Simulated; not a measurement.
Al on the 1x1 (10-10) surface of wurtzite ZnO (cut with top plane O + Zn), one in a 2x1 cell, energies for each (34.7 Å²). Energies are against an atom of fcc Al, without zero-point or thermal terms; each row is named by its start (#2, #3: further inequivalent places of a kind). No converged result for: 1 more start.

Host crystal: wurtzite ZnO, with a band gap (PBE, scalar-relativistic without spin-orbit coupling).

Computed with PBE (plane waves to 420 eV, PAW).

Model: 33-atom slab, 9.4 Å thick at the start under the adsorbate (thin: gaps and levels are the slab's own), 3x4x1 mesh, Fermi-Dirac 0.01 eV, dipole correction, 16 atoms held, the rest relaxed; each run with such symmetry as its start has; spin-polarised, no spin-orbit, no U, no dispersion correction.

A negative adsorption energy means that the adsorbate is more stable on the surface than in its reference. Starts that drift may end in the same place. Heights count from the host atoms within 0.3 Å of the top one. Moments of ungapped slabs depend on the mesh. Nearly the same O + Zn geometry comes out with a moment of 0.0 or 0.8 μB, at 0.64 and 0.62 eV, so the order of the starts between 0.61 and 0.64 eV isn't settled.

```tsv
starting site	E_ads (eV)	height (Å)	nearest host atom (Å)	bonded to	change of the vacuum step (eV)	lateral drift (Å)	moment (μB)
top O	0.64	1.50	O 1.78	O + Zn	-0.62	0.8	0.0
top Zn	0.64	1.50	O 1.78	O + Zn	-0.63	2.6	0.0
top Zn #2	0.61	1.24	O 1.90	2 O + Zn	-0.49	0.7	0.0
over O at depth 0.9 Å (the adsorbate broke or entered a bond of the host)	0.69	0.37	O 1.86	3 O + 3 Zn	-0.55	1.0	0.2
hollow O-O-Zn-Zn-Zn	0.61	1.26	O 1.91	2 O + Zn	-0.55	1.1	0.1
hollow beside O	0.64	1.50	O 1.79	O + Zn	-0.62	1.6	0.0
bridge Zn-Zn (span 3.3 Å) #2	0.62	1.49	O 1.80	O + Zn	-0.57	1.4	0.8
```
